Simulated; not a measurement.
Consider BaHfO$_{3}$ in the cubic perovskite structure (space group Pm-3m, No. 221).

```cif
data_BaHfO3
_chemical_formula_sum 'Ba1 Hf1 O3'
_space_group_name_H-M_alt 'P 1'
_space_group_IT_number 1
_cell_length_a 4.20624
_cell_length_b 4.20624
_cell_length_c 4.20624
_cell_angle_alpha 90.000
_cell_angle_beta 90.000
_cell_angle_gamma 90.000
loop_
_space_group_symop_operation_xyz
  'x, y, z'
loop_
_atom_site_label
_atom_site_type_symbol
_atom_site_fract_x
_atom_site_fract_y
_atom_site_fract_z
_atom_site_occupancy
Ba1 Ba 0.50000 0.50000 0.50000 1
Hf1 Hf 0.00000 0.00000 0.00000 1
O1 O 0.00000 0.50000 0.00000 1
O2 O 0.50000 0.00000 0.00000 1
O3 O 0.00000 0.00000 0.50000 1
```

Level of theory: PBE (PAW; 420 eV plane waves; no spin-orbit coupling).

Before the change:

- Electron mass = 0.35, 0.35, 2.3 mₑ (at Γ)
- Pressure = -0.01 GPa

Modification: the cell is scaled by 1.0464 in all directions, atoms relaxed at fixed cell.

Problem. Predict the new electron mass and pressure.

Solution. The electron mass (degenerate bands, along [100]) becomes 0.39, 0.39, 2.6 mₑ (at Γ) (base: 0.35, 0.35, 2.3 mₑ (at Γ)); the pressure falls by 15.639 GPa (-0.01 GPa → -15.64 GPa).

With Hf present, leaving out spin-orbit coupling can change the band edges. The levels and masses belong to the bands next to the band gap. The cells carry an imposed strain or load. Effective masses come from finite differences of ±0.01 Å⁻¹. Whether these cells are dynamically stable was not tested. The base started in P4mm and relaxed to Pm-3m at this level.
